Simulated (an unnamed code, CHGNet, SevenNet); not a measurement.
## PbClF (P4/nmm, No. 129): properties by level of theory

| level (code) | equilibrium lattice constant a (Å) | c axis length (Å) |
|---|---|---|
| CHGNet 0.3.0 (CHGNet) | 4.174 | 7.220 |
| SevenNet-l3i5 (SevenNet) | 4.160 | 7.322 |
| PBEsol (unnamed code) | (withheld) | 7.199 |

What belongs in the gaps?


- PBEsol (unnamed code), equilibrium lattice constant a (Å): 4.067

The unnamed code's density-functional and Hartree–Fock values are scalar-relativistic unless marked +SOC, with PAW data made under PBE.

The computed numbers hold no vibrational or temperature effects.
